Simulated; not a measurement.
**A computed series for hypothetical R-3m BeBr2: stacking variants**

Take BeBr₂ in the CdCl2 type structure (space group R-3m, No. 166; a = 3.4655 Å, c = 18.3888 Å (hexagonal axes); a hypothetical phase, not in the database extracts checked; layered, stacked along the Cartesian z axis) as the base.

Each stacking is fully relaxed; a/√3 is a third of the long diagonal of a hexagonal layer's cell, and shifts in brackets are in units of the in-plane vectors.

Levels (PAW): PBE-D3(BJ) (420 eV, no spin-orbit coupling); PBEsol-D3(BJ) (420 eV, no SOC).

The base cell above is that of PBE-D3(BJ); each level relaxes its own structures.

Notes on the quantities. energy relative to the base: σ→0.

```json
[
 {"case": "one layer a cell, next layer not shifted, start P-3m1", "energy relative to the base, PBE-D3(BJ)": "-1 meV/atom", "energy relative to the base, PBEsol-D3(BJ)": "-1 meV/atom"},
 {"case": "one layer a cell, next layer shifted by a/√3 one way, start R-3m", "energy relative to the base, PBE-D3(BJ)": "+12 meV/atom", "energy relative to the base, PBEsol-D3(BJ)": "+18 meV/atom"},
 {"case": "two layers a cell, second shifted by a/√3 one way, start P-3m1", "energy relative to the base, PBE-D3(BJ)": "+6 meV/atom", "energy relative to the base, PBEsol-D3(BJ)": "+9 meV/atom"},
 {"case": "two layers a cell, second turned by 180° and not shifted, start P6_3/mmc", "energy relative to the base, PBE-D3(BJ)": "+12 meV/atom", "energy relative to the base, PBEsol-D3(BJ)": "+18 meV/atom"},
 {"case": "two layers a cell, second turned by 180° and shifted by a/√3 one way, start P6_3mc", "energy relative to the base, PBE-D3(BJ)": "-1 meV/atom", "energy relative to the base, PBEsol-D3(BJ)": "-1 meV/atom"}
]
```

The two levels differ by at most about 6 meV/atom. They put the cases in the same order.

Whether these cells are dynamically stable was not tested.
